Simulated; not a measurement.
**SrTe, response to strain**

Start from SrTe in the rock salt structure (space group Fm-3m, No. 225).

```xyz
2
Lattice="0.0000 3.3595 3.3595 3.3595 0.0000 3.3595 3.3595 3.3595 0.0000" Properties=species:S:1:pos:R:3 pbc="T T T"
Sr     0.0000     0.0000     0.0000
Te     3.3595     3.3595     3.3595
```

Cartesian axes are those of the cell as printed.

Strains are applied to the cell and any free atomic positions relax; under biaxial strain the out-of-plane vector relaxes too.

Level of theory: PBE/PAW, spin-orbit coupling left out.

Notes on the quantities. energy relative to the base: free energy F.

```csv
"biaxial strain, plane normal [111], relaxed out of plane (%)",energy relative to the base (meV/atom)
0,0.0
0.42,?
0.83,0.9
1.25,2.0
1.67,3.6
2.08,5.5
2.5,7.8
```

Fit ΔE = Aε² + Bε³ (ε in %) to the rows shown and predict the withheld row.

Least squares on the printed values gives A = 1.35 and B = -0.041 meV/atom (largest residual 0.0 meV/atom); this predicts 0.2 meV/atom, and the run gives 0.2 meV/atom, in agreement.

Stability against distortions was not tested.
